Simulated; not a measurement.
**A constructed model of the (111) surface of fcc Ag, a pseudomorphic layer of Ni in the host's stacking (bottom of the slab: a bare face, its two planes held)**

The numbers are results of PBE (plane waves to 420 eV, PAW), not measurements.

Slab: 7 atoms, 14.2 Å thick at the start with caps and adatoms; k 15x15x1, smearing 0.1 eV, dipole-corrected; 2 atoms held, the rest relaxed; start symmetry kept, larger cells not searched; spin-polarised, ending with about 0.6 μB a cell; orders that need a larger cell were not tried, no spin-orbit, no U. In PBE it is, or lies within 0.01 eV a 1x1 cell of, the lowest of the 2 structures of its composition computed so far; subsurface sites and larger cells were not tried.

work function of the top face: 4.73 eV
energy released by relaxation: 0.052 eV
magnetic moment of the cell: 0.64 μB
cost: about 7 core-minutes (a rough figure)
